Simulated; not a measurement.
## Ta2N with two functionals, N interstitial (started 2.13 Å from the nearest host atom in PBE-D3(BJ)'s cell, 2.12 Å in PBEsol-D3(BJ)'s)

The reference is a 12-atom supercell of Ta$_{2}$N in the anti-CdI2 type structure (space group P-3m1, No. 164; a = 3.075 Å, c = 4.851 Å) at its relaxed geometry.

(Cell as relaxed with PBE-D3(BJ).)

Levels (PAW): PBE-D3(BJ) (420 eV, no spin-orbit coupling); PBEsol-D3(BJ) (420 eV, spin-orbit coupling left out).

Each level relaxes its own structure.

Now apply this change: one N atom is added in an open site, starting 2.13 Å from the nearest host atom, atoms relaxed at fixed cell, starting from a slightly rattled geometry.

```tsv
quantity	PBE-D3(BJ)	PBEsol-D3(BJ)
final site of the added atom	6 Ta at 2.13 Å (octahedral)	6 Ta at 2.12 Å (octahedral)
pressure	6.0 GPa	6.3 GPa
largest displacement of a host atom from its site in the perfect cell	0.05 Å	0.05 Å
```

Both put the added atom in an octahedral site with six Ta neighbours; PBE-D3(BJ)'s pressure lies 0.35 GPa below PBEsol-D3(BJ)'s; the two agree on the largest displacement of a host atom from its site in the perfect cell. Neither level is exact; PBEsol-D3(BJ) is the comparison here, not a measurement.

In so small a cell the defect repeats every few ångströms: this is an ordered compound, not a dilute defect. All final runs are without spin polarisation. An odd electron count without spin: Ta8N5 and Ta2N.
